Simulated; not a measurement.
# A computed series for MgS: response to strain

Base system: MgS in the rock salt structure (space group Fm-3m, No. 225).

```
MgS
1.0
    0.00000     2.59100     2.59100
    2.59100     0.00000     2.59100
    2.59100     2.59100     0.00000
Mg S
1 1
Direct
  0.00000   0.00000   0.00000
  0.50000   0.50000   0.50000
```

Cartesian axes are those of the cell as printed.

Strains are applied to the cell and any free atomic positions relax; under biaxial strain the out-of-plane vector relaxes too.

The values are results of PBEsol (plane waves to 420 eV, PAW, no spin-orbit coupling), not measurements.

Candidates:
(a) biaxial strain +2.08 %, plane normal [111], relaxed out of plane
(b) biaxial strain −0.83 %, plane normal [111], relaxed out of plane
(c) biaxial strain −0.42 %, plane normal [111], relaxed out of plane
(d) biaxial strain +0.83 %, plane normal [111], relaxed out of plane

### Question
Order them by out-of-plane strain, highest first.

### Answer
(b) biaxial strain −0.83 %, plane normal [111], relaxed out of plane (+0.47 %), (c) biaxial strain −0.42 %, plane normal [111], relaxed out of plane (+0.24 %), (d) biaxial strain +0.83 %, plane normal [111], relaxed out of plane (-0.47 %), (a) biaxial strain +2.08 %, plane normal [111], relaxed out of plane (-1.16 %)

No phonon test of stability was made.

The program is a code for electronic structure.
